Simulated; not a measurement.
A set of cells, compared by their density of states at the Fermi level.

Cell A: Ta (bcc, Im-3m), 1 atom in the cell, k-point mesh 26×26×26 on the run's own vectors.
```
CELL_PARAMETERS angstrom
     -1.66022     1.66022     1.66022
      1.66022    -1.66022     1.66022
      1.66022     1.66022    -1.66022
ATOMIC_POSITIONS crystal
  Ta 0.00000 0.00000 0.00000
```

Cell B: Ta2N (anti-CdI2 type, P-3m1), 3 atoms in the cell; this is a cell whose start was taken from, or built on, an entry of a structure database, and that this text hasn't matched to a measured one, k-point mesh 12×12×8 on the run's own vectors.
```
CELL_PARAMETERS angstrom
      3.10541     0.00000     0.00000
     -1.55271     2.68937     0.00000
      0.00000     0.00000     4.87214
ATOMIC_POSITIONS crystal
  Ta 0.66667 0.33333 0.74586
  Ta 0.33333 0.66667 0.25414
  N  0.00000 0.00000 0.00000
```

Cell C: TaN (rock salt, Fm-3m), 2 atoms in the cell, k-point mesh 14×14×14 on the run's own vectors.
```
CELL_PARAMETERS angstrom
      0.00000     2.20862     2.20862
      2.20862     0.00000     2.20862
      2.20862     2.20862     0.00000
ATOMIC_POSITIONS crystal
  Ta 0.50000 0.50000 0.50000
  N  0.00000 0.00000 0.00000
```

Cell D: TaN (P-6m2), 2 atoms in the cell; this is a cell whose start was taken from, or built on, an entry of a structure database, and that this text hasn't matched to a measured one, k-point mesh 12×18×18 on the run's own vectors.
```
CELL_PARAMETERS angstrom
      0.00000     0.00000     2.89781
      2.95000     0.00000     0.00000
     -1.47500     2.55478     0.00000
ATOMIC_POSITIONS crystal
  Ta 0.50000 0.00000 0.00000
  N  0.00000 0.66667 0.33333
```

Plane-wave PAW calculations with the program, its default PAW set, cutoff 500 eV. The structures are at rest with PBE; other levels are single points on them. Neutral cells; Fermi-Dirac smearing of at most 0.10 eV in the solids, energies taken to zero width. The lattices are those relaxed with PBE, so at other levels the solids can be strained. Spin-orbit coupling is left out. A dispersion term ran beside these levels; it doesn't touch the electrons. Both spins, broadened by a Gaussian of 0.2 eV on the run's mesh.

**Question.** What does r2SCAN give for the density of states at the Fermi level of each cell (states/eV per atom)?

**Answer.** 
```csv
system,r2SCAN
A,1.3
B,0.41
C,0.42
D,0.03
```

With r2SCAN the value is lowest for D and highest for A.
